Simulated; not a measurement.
Base system: NaReO3 in the cubic perovskite structure (space group Pm-3m, No. 221; a = 3.8373 Å; a cell from a computed database, its experimental status unchecked).

Levels (PAW): PBEsol (420 eV, no spin-orbit coupling); PBEsol+SOC (420 eV, noncollinear with spin-orbit coupling).

The geometry is relaxed with PBEsol.

- PBEsol pressure = 0.0 GPa

With PBEsol+SOC at the same geometry, the pressure goes from zero to 0.3 GPa.

Single points use the geometry relaxed with PBEsol. Differences between runs with and without spin-orbit coupling are approximate. No phonon test of stability was made. No Hubbard U is applied, and correlation can decide whether such a compound is a metal. The runs without spin-orbit coupling are not spin-polarised. Many cubic perovskites are stable only at high temperature; tilts and polar distortions were not tested.
